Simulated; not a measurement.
In a bare PbS wire along [100], square section, 32 atoms a period, the lowest empty band has its minimum at the zone edge and lies 0.023 eV higher 0.0327 Å⁻¹ away along the axis.

Method: PBE (plane waves to 420 eV, PAW). Mesh 1×1×6. No spin polarisation. One-dimensional cell, images about 11 Å apart. An idealised model, cut from the bulk lattice. Symmetry and one short period hold its shape; lower forms weren't sought. Values not marked SOC lack spin–orbit coupling. The relaxed wire keeps its square rocksalt section.

**Question.** Estimate the electron mass along the axis.

**Answer.** For a parabola ΔE = ħ²Δk²/2m, and ħ²/2mₑ = 3.810 eV Å². So m/mₑ = 3.810 × 0.0327²/0.023 = 0.18. The curvature over a step a third as long gives 0.17; the band is close to a parabola here.
